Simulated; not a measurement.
Take Zr in the hcp (Mg type) structure (space group P6_3/mmc, No. 194; a = 3.2304 Å, c = 5.1788 Å; relaxed with 0.1 eV smearing) as the base. Axes: x lies along a and z along c of the hexagonal cell.

(Cell as relaxed with PBE.)

Levels (PAW): PBE (420 eV, no SOC); r2SCAN (500 eV, no spin-orbit coupling).

Each level relaxes its own structure.

```csv
base,PBE,r2SCAN
volume per atom,23.40 Å³,23.51 Å³
lattice parameter a,6.105 bohr,6.131 bohr
band gap,zero,zero
```

The change: strain tensor (xx, yy, zz, yz, xz, xy) = (+0.88, +1.65, +2.25, −0.61, +0.34, −0.93) %, atoms relaxed at fixed cell.

| quantity | PBE | r2SCAN |
|---|---|---|
| largest internal atomic displacement | 0.018 Å | (withheld) |
| energy relative to the base (free energy F) | +17 meV/atom | (withheld) |
| pressure (mean of the normal stresses, compression positive) | -4.1 GPa | (withheld) |
| shortest interatomic distance | 6.101 bohr | (withheld) |

Question: What does r2SCAN give?

Answer: 
- largest internal atomic displacement, r2SCAN: 0.018 Å
- energy relative to the base (free energy F), r2SCAN: +17 meV/atom
- pressure (mean of the normal stresses, compression positive), r2SCAN: -4.2 GPa
- shortest interatomic distance, r2SCAN: 6.093 bohr

PBE's shortest interatomic distance lies 0.008 bohr above r2SCAN's (0.1 %); the two agree on the largest internal atomic displacement and energy relative to the base. Neither level is exact; r2SCAN is the comparison here, not a measurement.

Stability against distortions was not tested. The final runs are not spin-polarised.
